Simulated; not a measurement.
NiAs-type CoSb was calculated with PBE-D3(BJ) (plane waves, PAW).

Settings: plane-wave cutoff 520 eV, 18×18×12 k mesh (along the axes of the cell as run), Fermi–Dirac smearing 0.05 eV, no spin polarisation, scalar-relativistic PAW data made under PBE.

Computed at the level's own relaxed cell.

Task: Estimate the pressure derivative B′ of the bulk modulus, equilibrium lattice constant a, volume per atom, bulk modulus and lattice parameter c that the calculation returns.

Result: 
* **pressure derivative B′ of the bulk modulus**: 4.8
* **equilibrium lattice constant a**: 3.833 Å
* **volume per atom**: 16.32 Å³/atom
* **bulk modulus**: 148 GPa
* **lattice parameter c**: 5.133 Å

The run finds no gap.

Note: the bulk modulus comes from volumes at which shape and atoms were relaxed.

Spin–orbit coupling is not included.

Static lattice: no zero-point or thermal effects.

Computing time: roughly 8 core-minutes.

The program is a first-principles code.
